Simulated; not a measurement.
Step 5 of the relaxation of Si on the In site in bixbyite In2O3, charge +1: positions (Å) and forces (eV/Å). Computed with PBE, PAW (plane waves to 420 eV). 2×2×2 Γ-centred k-points, no spin polarisation. The relaxation began from host sites, with small random moves.

```
80
Lattice="10.2897 0.0000 0.0000 0.0000 10.2897 0.0000 0.0000 0.0000 10.2897" Properties=species:S:1:pos:R:3:forces:R:3 pbc="T T T"
Si    -0.0006     2.5713     4.8954    0.0105    0.0004    0.2056
In    -0.0014     2.5728     9.9177   -0.0013    0.0000    0.0140
In    -0.0017     7.7181     0.3567   -0.0021   -0.0001    0.0579
In    -0.0012     7.7174     5.4853    0.0008   -0.0002   -0.0217
In     0.3262    -0.0018     7.6919   -0.0001    0.0783   -0.0432
In     0.2923     5.1104     2.5858   -0.0457   -0.0231   -0.0133
In     2.5509     0.3641     5.0988   -0.1779    0.1295   -0.0865
In     2.5266     2.5480     2.5669   -0.0061   -0.0310    0.0225
In     2.5540     2.6004     7.6664   -0.0768   -0.0074   -0.0007
In     2.5834     4.8079     0.0016   -0.0519   -0.0225    0.0315
In     2.5119     5.4536     5.1740    0.0190    0.0020   -0.0064
In     2.5830     7.6868     2.5692   -0.0287    0.0326   -0.0340
In     2.5788     7.7355     7.7185   -0.0023    0.0084    0.0032
In     2.5707     9.9443    -0.0175   -0.0243    0.0079    0.0301
In     4.8024    -0.0060     2.5621   -0.0248    0.0640    0.0059
In     4.8127     5.1451     7.7058    0.0002    0.0226    0.0158
In     5.1434     2.5729     0.3342    0.0039   -0.0047    0.0887
In     5.1439     2.5723     5.4613    0.0001    0.0061   -0.0987
In     5.1436     7.7176     4.8143   -0.0019   -0.0059   -0.0218
In     5.1435     7.7176     9.9415   -0.0011    0.0024   -0.0118
In     5.4746    -0.0008     7.7052    0.0029   -0.0191    0.0275
In     5.4842     5.1517     2.5618    0.0281   -0.0627    0.0129
In     7.7035     0.3378     0.0014    0.0475    0.0241    0.0294
In     7.7608     2.5981     2.5662   -0.0024    0.0338    0.0201
In     7.7335     2.5440     7.6655    0.0757    0.0116    0.0055
In     7.7378     4.7804     5.0977    0.1633   -0.1244   -0.0852
In     7.7159     5.4913    -0.0178    0.0271   -0.0117    0.0234
In     7.7029     7.7490     2.5686    0.0302   -0.0327   -0.0306
In     7.7083     7.6989     7.7177    0.0043   -0.0115    0.0103
In     7.7754     9.9810     5.1740   -0.0204   -0.0062   -0.0085
In     9.9935     0.0367     2.5872    0.0523    0.0167   -0.0203
In     9.9610     5.1462     7.6911    0.0003   -0.0742   -0.0399
O      0.9463     1.7045     6.1246    0.0782   -0.0314    0.0843
O      1.1239     3.5610     1.2246    0.0164    0.0099    0.0062
O      1.1173     6.6552     3.9385   -0.0023    0.0012    0.0262
O      1.1295     8.7118     9.0861    0.0054    0.0057   -0.0374
O      1.1681     1.2209     3.5754    0.1109   -0.0822   -0.0864
O      1.2118     4.0091     8.6888    0.0215    0.0187    0.0048
O      1.2089     6.3149     6.7437    0.0036    0.0213   -0.0019
O      1.2276     9.1583     1.6066    0.0225   -0.0586   -0.0450
O      1.5788     1.2188     9.0559    0.0225   -0.0202   -0.0075
O      1.2619     3.7078     4.2937   -0.0114   -0.0041    0.0010
O      1.5705     6.3336     1.1551    0.0043    0.0216    0.0014
O      1.5746     9.1348     6.2725    0.0028   -0.0405    0.0207
O      3.5448     1.2077     1.1133    0.0287   -0.0042   -0.0324
O      3.5672     3.9373     6.2501    0.0161    0.0194    0.0077
O      3.5551     6.3622     9.1545    0.0119   -0.0037   -0.0004
O      3.5537     9.0720     3.9992    0.0297   -0.0460    0.0155
O      3.8812     1.1470     6.6997    0.0199    0.0175    0.0430
O      3.9059     3.9935     1.6184    0.0124    0.0023   -0.0238
O      3.9018     6.2320     3.5833   -0.0120   -0.0065    0.0132
O      3.9314     9.1661     8.6934    0.0089    0.0050   -0.0119
O      3.9898     1.6038     3.9088    0.0373   -0.0189    0.0209
O      4.0068     3.5638     9.0664    0.0059   -0.0010   -0.0475
O      3.9953     6.7296     6.3589    0.0059   -0.0116   -0.0050
O      4.0124     8.6968     1.2086    0.0029   -0.0012    0.0080
O      6.2802     1.5809     9.0661   -0.0089    0.0045   -0.0478
O      6.2973     3.5414     3.9082   -0.0380    0.0170    0.0225
O      6.2739     6.7389     1.2082   -0.0026   -0.0012    0.0100
O      6.2919     8.7043     6.3587   -0.0040    0.0171   -0.0061
O      6.3807     1.1527     1.6181   -0.0128   -0.0044   -0.0219
O      6.4066     3.9977     6.6990   -0.0205   -0.0168    0.0445
O      6.3557     6.2687     8.6931   -0.0109   -0.0047   -0.0109
O      6.3848     9.2036     3.5830    0.0127    0.0058    0.0173
O      6.7202     1.2075     6.2498   -0.0176   -0.0246    0.0047
O      6.7416     3.9383     1.1128   -0.0275    0.0061   -0.0336
O      6.7331     6.3628     3.9988   -0.0277    0.0490    0.0152
O      6.7321     9.0726     9.1543   -0.0120    0.0000   -0.0037
O      9.0244     1.4371     4.2923    0.0154    0.0094    0.0037
O      8.7078     3.9261     9.0553   -0.0197    0.0230   -0.0066
O      8.7130     6.2997     6.2718   -0.0036    0.0387    0.0200
O      8.7159     9.1027     1.1554   -0.0035   -0.0236    0.0020
O      9.0752     1.1359     8.6885   -0.0183   -0.0199    0.0064
O      9.1183     3.9267     3.5737   -0.1170    0.0773   -0.0916
O      9.0584     6.2789     1.6051   -0.0186    0.0525   -0.0410
O      9.0787     9.1198     6.7438   -0.0088   -0.0230   -0.0047
O      9.1630     1.5851     1.2239   -0.0162   -0.0094    0.0097
O      9.3409     3.4384     6.1237   -0.0779    0.0336    0.0824
O      9.1577     6.7227     9.0852   -0.0041   -0.0025   -0.0340
O      9.1695     8.7795     3.9384    0.0018    0.0002    0.0286
```

The cell's energy here lies 0.20 eV above the relaxed end, reached after 11 steps.
